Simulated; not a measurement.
wurtzite GaN (1 0 0) on kappa Ga2O3 (0 1 0) (film strained to the substrate, started from cuts of the bulks and a machine-learned relaxation; slabs Ga32O48 and Ga24N24, both stoichiometric)

A periodic stack without vacuum, wurtzite GaN (1 0 0) on kappa Ga2O3 (0 1 0) (film strained to the substrate, started from cuts of the bulks and a machine-learned relaxation; slabs Ga32O48 and Ga24N24, both stoichiometric): substrate slab Ga32O48, film Ga24N24, surface cells [[0, 1], [-1, 0]] and [[3, 0], [0, 1]], film strained by -2.5 and -2.4 %, outermost planes GaO/GaO and GaN/GaN as cut, which need not be the usual terminations.

The start was prepared with a machine-learned potential, and the result is one local minimum, with the in-plane cell held and forces under 0.04 eV/Å; the film can end far from its bulk form.

Level of theory: PBE (plane waves to 420 eV, PAW). Scalar-relativistic, without spin–orbit coupling; the runs are not spin-polarised; PBE gaps are too small against experiment. Its k-point mesh 3×5×1, Fermi–Dirac width 0.05 eV.

interface area: 48.2 Å²
period: 29.27 Å
heights between the nearest atoms of the two slabs at the two interfaces: 1.63 and 1.63 Å
Ga–N contacts across the interfaces within 1.22 times the sum of covalent radii: 6, mean 1.99 Å
Ga–O contacts across the interfaces within 1.22 times the sum of covalent radii: 6, mean 1.90 Å
Ga–Ga contacts across the interfaces within 1.22 times the sum of covalent radii: 3, mean 2.81 Å

```
CELL_PARAMETERS angstrom
      9.41304     0.00038     0.23768
      0.00076     5.11780    -0.03509
      2.32788     0.22595    29.33808
ATOMIC_POSITIONS crystal
  Ga 0.94729 0.15136 0.22318
  Ga 0.01595 0.59251 0.09028
  Ga 0.00345 0.08158 0.03319
  Ga 0.92072 0.66527 0.28088
  O  0.80277 0.01922 0.28331
  O  0.93798 0.41923 0.02564
  O  0.81076 0.46318 0.23420
  O  0.83885 0.95292 0.07077
  O  0.82820 0.00368 0.17838
  O  0.84056 0.50456 0.12843
  Ga 0.78898 0.15817 0.12306
  Ga 0.76814 0.66129 0.18329
  Ga 0.64307 0.30532 0.27608
  Ga 0.68357 0.91613 0.03404
  O  0.62563 0.26231 0.02578
  O  0.55865 0.64795 0.28341
  O  0.58817 0.16360 0.12733
  O  0.56748 0.66052 0.18398
  O  0.54057 0.15295 0.23053
  O  0.57850 0.69822 0.07574
  Ga 0.47879 0.36434 0.07277
  Ga 0.45091 0.82146 0.24136
  Ga 0.46120 0.31856 0.18032
  Ga 0.47316 0.83030 0.12928
  O  0.36703 0.48957 0.13186
  O  0.33845 0.99464 0.17558
  O  0.36153 0.03485 0.08377
  O  0.31508 0.52554 0.22749
  O  0.35490 0.48023 0.02909
  O  0.29302 0.97616 0.28205
  Ga 0.23405 0.31713 0.27680
  Ga 0.31170 0.84055 0.03424
  Ga 0.19170 0.12169 0.13157
  Ga 0.16523 0.64637 0.18970
  O  0.09400 0.30571 0.18341
  O  0.10534 0.78675 0.13709
  O  0.03313 0.32987 0.27960
  O  0.11828 0.79926 0.04585
  O  0.08477 0.25651 0.08763
  O  0.03970 0.82555 0.23375
  Ga 0.87102 0.09235 0.52303
  Ga 0.89169 0.65149 0.39033
  Ga 0.90383 0.16523 0.33250
  Ga 0.81977 0.58165 0.58016
  O  0.74984 0.91952 0.58755
  O  0.78677 0.51844 0.32979
  O  0.67995 0.45361 0.54253
  O  0.76233 0.96260 0.37901
  O  0.72085 0.00440 0.48481
  O  0.74216 0.50368 0.43485
  Ga 0.68567 0.16115 0.42978
  Ga 0.66547 0.65800 0.49004
  Ga 0.50042 0.41692 0.57915
  Ga 0.62207 0.80454 0.33724
  O  0.54348 0.14774 0.32976
  O  0.43704 0.76292 0.58746
  O  0.48527 0.16021 0.42913
  O  0.46759 0.66340 0.48567
  O  0.42400 0.19789 0.53731
  O  0.48926 0.65240 0.38270
  Ga 0.40777 0.32031 0.37162
  Ga 0.32117 0.86571 0.54051
  Ga 0.35440 0.33057 0.48377
  Ga 0.37604 0.81823 0.43270
  O  0.24936 0.49373 0.43766
  O  0.24950 0.99004 0.48100
  O  0.26212 0.02501 0.38561
  O  0.21236 0.53579 0.52956
  O  0.27659 0.47596 0.33110
  O  0.16934 0.98231 0.58422
  Ga 0.12895 0.34247 0.57912
  Ga 0.21407 0.81693 0.33626
  Ga 0.08839 0.14769 0.42401
  Ga 0.07366 0.62202 0.48193
  O  0.99135 0.28705 0.47638
  O  0.01125 0.80744 0.43015
  O  0.94305 0.29950 0.56764
  O  0.01484 0.82964 0.33382
  O  0.99078 0.32579 0.37981
  O  0.93813 0.75658 0.52592
  Ga 0.94121 0.50296 0.67735
  Ga 0.28128 0.47897 0.67595
  Ga 0.60881 0.49002 0.67869
  Ga 0.12385 0.99053 0.64869
  Ga 0.45372 0.95590 0.64415
  Ga 0.78064 0.02554 0.64560
  N  0.94013 0.88402 0.67684
  N  0.27753 0.85782 0.68006
  N  0.60725 0.86852 0.67967
  N  0.12013 0.37878 0.64506
  N  0.46020 0.33426 0.64308
  N  0.78409 0.40292 0.64462
  Ga 0.74395 0.49125 0.77387
  Ga 0.07857 0.49099 0.77388
  Ga 0.40937 0.48786 0.77521
  Ga 0.92071 0.99513 0.74146
  Ga 0.25632 0.98680 0.74288
  Ga 0.58486 0.98895 0.74249
  N  0.74370 0.87116 0.77461
  N  0.07633 0.87155 0.77482
  N  0.40976 0.86764 0.77686
  N  0.92217 0.37536 0.74073
  N  0.25659 0.36665 0.74054
  N  0.58614 0.36865 0.74196
  Ga 0.54734 0.48609 0.87071
  Ga 0.87708 0.48954 0.87044
  Ga 0.21058 0.49465 0.87182
  Ga 0.72221 0.98829 0.83824
  Ga 0.05615 0.99202 0.83845
  Ga 0.38985 0.98938 0.84018
  N  0.54692 0.86586 0.87307
  N  0.87824 0.86928 0.87102
  N  0.21083 0.87485 0.87258
  N  0.72294 0.36793 0.83691
  N  0.05689 0.37252 0.83776
  N  0.38802 0.36960 0.83889
  Ga 0.35285 0.48946 0.96464
  Ga 0.68047 0.45542 0.96906
  Ga 0.00776 0.52550 0.96766
  Ga 0.52849 0.97822 0.93759
  Ga 0.85843 0.99020 0.93433
  Ga 0.18883 0.00253 0.93594
  N  0.34674 0.87779 0.96826
  N  0.68650 0.83380 0.97009
  N  0.01057 0.90286 0.96879
  N  0.52714 0.35699 0.93345
  N  0.85726 0.36879 0.93334
  N  0.18744 0.38351 0.93645
```
